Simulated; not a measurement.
Start of a relaxation of a free linear chain of Zr atoms:

```xyz
2
Lattice="11.0000 0.0000 0.0000 0.0000 11.0000 0.0000 0.0000 0.0000 5.2000" Properties=species:S:1:pos:R:3 pbc="T T T"
Zr     5.5000     5.5000     0.0000
Zr     5.5000     5.5000     2.6000
```
Starting moments (μB, in the order of the record's atoms Zr Zr): 1.0 1.0.

Calculation: PBE (plane waves to 420 eV, PAW). Mesh 1×1×58. Collinear spin, started with parallel moments. It repeats along c; a and b span vacuum. A hypothetical model. Fermi–Dirac width 0.02 eV. Atoms and the period are free, but the symmetry of the start keeps the chain straight and evenly spaced, so pairing or buckling isn't tested.

Problem. What does it relax into, and how much energy is released?

Solution. The free energy falls by 0.037 eV a period.

```xyz
2
Lattice="11.0000 0.0000 0.0000 0.0000 11.0000 0.0000 0.0000 0.0000 5.0520" Properties=species:S:1:pos:R:3 pbc="T T T"
Zr     5.5000     5.5000     0.0000
Zr     5.5000     5.5000     2.5260
```
